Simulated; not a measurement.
The reference is HfN in the rock salt structure (space group Fm-3m, No. 225; relaxed with 0.1 eV smearing).

```yaml
crystal:
  lattice:
    - [0.00000, 2.27408, 2.27408]
    - [2.27408, 0.00000, 2.27408]
    - [2.27408, 2.27408, 0.00000]
  atoms:
    - { symbol: N, position: [0.00000, 0.00000, 0.00000] }
    - { symbol: Hf, position: [0.50000, 0.50000, 0.50000] }
```

Cartesian axes are those of the cell as printed.

All numbers come from PBE, without spin-orbit coupling.

Strains are applied to the cell and any free atomic positions relax; under stress the whole cell relaxes.

One change was made to it. Results:

```json
[
 {"quantity": "shortest interatomic distance", "base": "4.297 bohr", "after": "4.244 bohr"},
 {"quantity": "energy relative to the base (free energy F)", "base": "0 meV/atom", "after": "+19 meV/atom"}
]
```

What was done to the base?
A) isotropic strain +2.68 %
B) isotropic strain +1.35 %
C) strain tensor (xx, yy, zz, yz, xz, xy) = (−1.25, −0.32, +3.02, −0.07, −0.18, −0.92) %
D) uniaxial stress, 1 GPa tension along x

C, strain tensor (xx, yy, zz, yz, xz, xy) = (−1.25, −0.32, +3.02, −0.07, −0.18, −0.92) %. For comparison, the energy relative to the base in the other runs: uniaxial stress, 1 GPa tension along x gives +0.1 meV/atom; isotropic strain +1.35 % gives +15 meV/atom; isotropic strain +2.68 % gives +57 meV/atom.

Stability under load was not tested beyond the relaxation. The final runs are not spin-polarised. An odd electron count without spin: HfN.
